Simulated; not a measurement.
Terminations of the (10-10) face of beta Si3N4 against the chemical potential of N. Δμ(N) runs from -1.86 eV (Si-rich) to 0 (N-rich), a span set by the bulk's formation energy; reservoirs: ½ N2(g), silicon. Values are surface energies in J/m², without vibrational terms. Labels give the top and bottom planes; other terminations than these are not in the comparison.

Calculation: PBE (plane waves to 420 eV, PAW).

Terminations: N / N (stoichiometric); Si / Si (stoichiometric); Si / Si (excess 1.5 Si).

Question: Which termination is lowest at each limit, and at what surface energy?

Answer: Si-rich: Si / Si (stoichiometric), 2.31 J/m²; N-rich: Si / Si (stoichiometric), 2.31 J/m².
